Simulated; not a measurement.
Input and output of a self-consistent single point for La2O3 (P3m1, 5 atoms in the cell) (unnamed code).

Level of theory: PBE (plane waves, PAW; the unnamed code).

```
CELL_PARAMETERS angstrom
      1.97985    -3.42920     0.00000
      1.97985     3.42920     0.00000
      0.00000     0.00000     6.16065
ATOMIC_POSITIONS crystal
  La 0.33333 0.66667 0.25512
  La 0.66667 0.33333 0.75300
  O  0.00000 0.00000 0.00000
  O  0.33333 0.66667 0.64700
  O  0.66667 0.33333 0.35300
```

Reference input (self-consistent single point, DFT, PBE, plane waves, default PAW files): basis.ecutwfc = 420 eV; kpoints.mp_grid.grid = 7 7 4; hamiltonian.xc = pbe; hamiltonian.pseudopotentials = {kind: paw} (the program's default PAW files); scf.occupations.method = fermi_dirac; scf.occupations.width = 0.05 eV. This run's input differs from it in these lines:

Unnamed-code input:
```diff
@@ -13,2 +13,3 @@
   ecutwfc: 420.0 eV
+  ecutrho_ratio: 2
 kpoints:
```

Log, with long lists cut:

```
SCF iter   1: F=—  HF=-14212.069299 eV  |F-HF|=—  |Δ(HF+E_count)|=         —  Δρ=2.37e-3  dr2=4.81e-3  ethr=1.77e-3  ⟨swp⟩=5.5  Hψ=3277  notcnv=0
all-band conjugate gradients solve this SCF's bands
preconditioner: auto → Resta (q_TF=auto, 2.413 Å⁻¹)
SCF iter   2: F=—  HF=-14212.069743 eV  |F-HF|=—  |Δ(HF+E_count)|=   4.44e-4  Δρ=1.50e-3  dr2=1.08e-3  ethr=1.20e-5  ⟨swp⟩=2.2  Hψ=1534  notcnv=0  defer=3
   [... lines left out ...]
SCF iter   4: F=—  HF=-14212.070194 eV  |F-HF|=—  |Δ(HF+E_count)|=   1.78e-4  Δρ=1.05e-4  dr2=9.75e-6  ethr=9.60e-7  ⟨swp⟩=2.3  Hψ=1079  notcnv=0  defer=3
SCF iter   5: F=—  HF=-14212.070107 eV  |F-HF|=—  |Δ(HF+E_count)|=   8.70e-5  Δρ=9.39e-5  dr2=6.63e-6  ethr=2.44e-8  ⟨swp⟩=2.0  Hψ=1232  notcnv=0  defer=3
SCF iter   6: F=—  HF=-14212.070106 eV  |F-HF|=—  |Δ(HF+E_count)|=   7.28e-7  Δρ=2.41e-5  dr2=4.02e-7  ethr=1.66e-8  ⟨swp⟩=2.0  Hψ=1000  notcnv=0  defer=3
SCF iter   7: F=-14212.070107 eV  HF=-14212.070106 eV  |F-HF|=4.97e-8  |Δ(HF+E_count)|=   2.04e-7  Δρ=5.87e-6  dr2=3.24e-8  ethr=2.50e-10  ⟨swp⟩=13.0  Hψ=3540  notcnv=0
SCF 1 converged in 7 iterations: F = -14212.070107 eV  dr2 = 3.24e-8
Free energy (F): -14212.070107 eV
Internal energy: -14212.070107 eV  (E = F + TS)
E sigma→0 (E₀):  -14212.070107 eV
Fermi energy:    11.354283 eV
--- Forces (eV/Å), atoms counted from 1 ---
  atom   1  La    -0.00000000     0.00000000    -0.57500574
  atom   2  La     0.00000000    -0.00000000     0.40657837
  atom   3  O     -0.00000000     0.00000000    -0.03365771
  atom   4  O     -0.00000000    -0.00000000    -0.04248047
  atom   5  O      0.00000000     0.00000000     0.24456645
--- Stress (GPa, compression-positive) ---
       -0.046171       0.000000       0.000000
       -0.000000      -0.046171       0.000000
        0.000000       0.000000       0.941824
  P = ⅓ Tr σ = 0.2832 GPa (2.832 kbar)
  The stress holds the Pulay correction, which leaves out the density cutoff's part. Without it, at fixed plane waves, as pw.x and ABINIT print it …
settings of this run that can trade accuracy for cost: basis.ecutrho_ratio < 4. Do not mix this run's numbers with those of runs without the same settings …
```

The run converged in 7 iterations. Against the reference run the free energy goes down by 3.6 meV/atom, the pressure goes from -0.14 to 0.28 GPa, the largest force moves little (0.574 to 0.575 eV/Å) and the gap on the mesh hardly changes (3.759 to 3.762 eV). The full log also holds: “WARN basis.ecutrho_ratio = 2 (ecutrho = 840 eV) is below the records' recommended cutoff”.

The starting cell has typed, rounded lattice constants, without a prior relaxation at this level. Its lattice was rescaled by up to half a per cent. One atom was moved a little off its site on purpose. The unnamed code's pressure includes its estimate of the finite-basis (Pulay) stress. The density cutoff (840 eV), not the plane-wave cutoff, lies below the one recommended for these files.
